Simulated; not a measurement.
A geometry from early in the relaxation of the (101) (indexed on the two-atom tetragonal cell) surface of TiAl in its 1x1 cell (cut with top plane Al + Ti, bottom plane Al + Ti), outermost plane spacing 2.32 Å in the ideal cut.

Host crystal: TiAl, a metal or without a clear band gap (PBE).

```
CELL_PARAMETERS angstrom
      2.82550     0.00000     0.00000
      0.00000     4.95231     0.00000
      0.00000     0.00000    18.50000
ATOMIC_POSITIONS crystal
  Al 0.00000 0.66301 0.43407
  Ti 0.50000 0.16715 0.44403
  Al 0.00000 0.36044 0.56593
  Ti 0.50000 0.85630 0.55597
```

Model: 4-atom slab, Al2Ti2, 2.3 Å thick at the start (thin: gaps and levels are the slab's own), 13x8x1 mesh, Fermi-Dirac 0.1 eV, dipole correction, one frame; start symmetry kept, larger cells not searched; no spin, no spin-orbit, no U.

### Question
Which of the free atoms feel forces over three tenths of the largest with PBE, and what are they?

### Answer


| atom | Fx (eV/Å) | Fy | Fz |
|---|---|---|---|
| Ti2 | 0.00 | 0.18 | -0.29 |
| Ti4 | 0.00 | -0.18 | 0.29 |
